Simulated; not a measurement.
A periodic model of amorphous Si30N36C3:

```
CN12Si10
1.0
    9.13168     0.01860     0.03017
    0.01860     9.10278     0.18199
    0.03017     0.18199     9.27375
Si N C
30 36 3
Cartesian
  6.97340   6.20644   8.83168
  8.90085   4.77528   3.82475
  2.22248   5.09043   5.77196
  5.47356   4.68468   2.08506
  2.80467   2.19382   5.66568
  4.81027   4.31381   6.88903
  7.32374   8.93573   0.66329
  2.46512   7.57176   4.04191
  0.86939   8.81341   5.33705
  6.09122   1.30464   2.62917
  8.95927   6.21748   1.09811
  8.07757   6.66229   6.01950
  4.53233   5.62027   4.19412
  7.51554   1.53592   5.03452
  4.85095   9.11175   5.24959
  7.70188   3.52320   6.12315
  0.54260   4.24822   8.36087
  7.05197   7.24310   3.08890
  6.03333   1.55174   7.36518
  1.28500   7.01175   7.76333
  0.66388   1.85210   3.25105
  1.27300   0.19499   0.49272
  4.36859   0.45246   0.40065
  5.78684   7.11586   5.96570
  3.07519   1.02649   2.88680
  2.38593   4.85388   2.85741
  2.40525   6.28355   0.91772
  2.89155   0.31570   7.41218
  7.28742   3.11282   1.78072
  8.94303   1.41352   7.52224
  4.16007   1.06829   6.42526
  6.09715   3.17773   6.89510
  1.51426   0.74184   2.10696
  2.47396   6.66748   2.58654
  1.34001   3.52243   0.43813
  0.28977   7.64436   6.49354
  7.13677   7.48392   4.83599
  3.28019   3.72506   6.18217
  4.64124   4.63046   8.57108
  8.87992   0.77921   9.11928
  8.53408   5.45975   8.93822
  1.46764   5.37303   7.30297
  4.44244   1.28736   1.88781
  5.32486   5.44962   5.70367
  6.96908   8.93138   2.36364
  6.86103   6.84688   7.26651
  1.08450   7.40408   0.28051
  5.63380   6.22641   2.99094
  4.02653   4.33197   3.13342
  3.67086   8.82530   4.05579
  3.15960   6.39593   5.08542
  5.96698   0.91229   8.92652
  8.15647   5.01471   5.40975
  8.92733   0.81203   4.34910
  2.95736   7.69877   7.72961
  7.45184   7.23013   0.66161
  2.28764   2.07706   4.02709
  8.46189   6.15190   2.79364
  8.69555   3.21403   3.02584
  8.93995   3.10516   7.33193
  2.77653   0.97502   8.97486
  4.33795   7.86680   0.37290
  1.40206   4.68876   4.30790
  1.50350   0.93997   6.49603
  5.94755   1.14534   4.37541
  7.48808   0.88133   6.69039
  3.55405   7.32673   8.96767
  5.42161   4.98134   0.15428
  1.58446   4.64635   1.21298
```

Methods: PBE, scalar-relativistic without spin-orbit coupling; r2SCAN, scalar-relativistic without spin-orbit coupling; HSE06, scalar-relativistic without spin-orbit coupling. Neutral PBE cell, relaxed on the zone centre alone; sampling for its pressure and energy: a 2×2×2 Γ-centred mesh; Fermi-Dirac width 0.02 eV; no spin polarisation. Exact exchange is cut at the faces of this 9 Å cell, which leaves hybrid gaps a finite-size error.

A CHGNet melt-quench gave the starting glass, which DFT then relaxed. N atoms were pushed apart under 1.9 Å during the dynamics, to hinder bonds among them. The hot cell started wider than the set density and was brought back towards it in steps. It is the lowest in DFT energy of 2 quenches. It is a model cell: composition and starting density were chosen by hand, and all elements were melted together. No dispersion term was used. Its density started from a set value of 2.98 and ended at 2.98 g/cm³. The simulated quench (nominally 450 K/ps over its main leg) is rapid and tends to freeze in more defects than a deposited or slowly cooled glass has. One small periodic cell is one sample of the glass; other quenches scatter about these values. The volume was held where the preparation left it and the shape relaxed.

Question: Give the pressure, the energy against reference phases and the spacing of the highest filled and lowest empty levels.

Answer: 
| Property | Result |
|---|---|
| Pressure on a 2×2×2 Γ-centred mesh | 36.1 kbar |
| Largest force and stress component on that mesh (the relaxation ran on the zone centre alone) | 0.19 eV/Å and 3.9 GPa |
| Energy relative to beta Si3N4 + 6H silicon carbide (lowest mix at this level among the phases computed, not always the ambient ones) | 0.501 eV/atom |
| Level gap on a 2×2×2 Γ-centred mesh (PBE) | 0.54 eV |
| Level gap at the zone centre (PBE) | 0.69 eV |
| Level gap at the zone centre (r2SCAN) | 0.93 eV |
| Level gap at the zone centre (HSE06) | 1.42 eV |
| Distance between the nearest levels spread over more than a fifth of the atoms or a third of the atoms of their main element (six at least) (PBE, zone centre) | 2.40 eV |

Question: At PBE and the zone centre, how localised are the states just below and above the Fermi level (participation number: the atoms over which a state spreads)?

Answer: The highest filled state is spread over 8.0 atoms' worth, largest on N35, with weights by element (charge in smoothed Voronoi cells) N 0.51, Si 0.37, C 0.13. The lowest empty state is spread over 13.4 atoms' worth, largest on Si19, with weights by element (charge in smoothed Voronoi cells) Si 0.56, N 0.43, C 0.01.

At PBE the levels at the filled edge of the gap are localised (band-tail or defect states), and the nearest spread-out levels lie 2.4 eV apart at the zone centre.

Bonds are counted up to Si-Si 2.60 Å, Si-N 2.24 Å, Si-C 2.19 Å, N-N 1.70 Å, N-C 1.76 Å, C-C 1.78 Å. Two cations that share two anions don't count as bonded, nor two that share one unless they lie closer than Si-Si 2.38 Å, Si-C 2.00 Å, C-C 1.63 Å.

Added carriers, by PBE, scalar-relativistic without spin-orbit coupling run with an electronic-structure code on the zone centre alone. Charged cells keep the cell fixed and stand in a uniform background, with no image correction, at a width of 0.01 eV; where the count is odd the moment is locked at 1 μB, unless the neutral cell bore moments. Each starts from the undistorted neutral geometry alone. PBE's self-interaction favours spread-out carriers, so it can miss traps that a hybrid finds.

Question: What happens at PBE when the cell takes an extra electron and the atoms relax?

Answer: Relaxation lowers the charged cell by 0.62 eV. The largest moves are N31 0.35 Å, Si19 0.22 Å, N66 0.18 Å, N64 0.14 Å. The singly filled level spreads over 9.0 atoms' worth, most on N35 (weight 0.29). The neutral cell's highest filled state was also largest on N35 and its lowest empty one on Si19, so the levels may have changed order, and this level need not show where the added charge sits. Bonds broken: Si19-N31. Made neutral again at that geometry, the cell lies +0.47 eV from the neutral start (a closed shell was imposed there, with levels 0.11 eV apart, so this is an upper bound).

Question: What happens at PBE when the cell takes a hole and the atoms relax?

Answer: Relaxation lowers the charged cell by 0.24 eV. The largest moves are C69 0.25 Å, Si11 0.21 Å, N62 0.12 Å, N41 0.12 Å. The level that was emptied spreads over 10.8 atoms' worth, most on N35 (weight 0.24): a partly localised carrier. No bond crosses its cut-off with a change of over 0.15 Å. Made neutral again at that geometry, the cell lies +0.26 eV from the neutral start (a closed shell was imposed there, with levels 0.29 eV apart, so this is an upper bound).

A PBE run started with 1 μB on atoms that lack a bond or may hold spare charge lost its moments; other starts weren't tried.
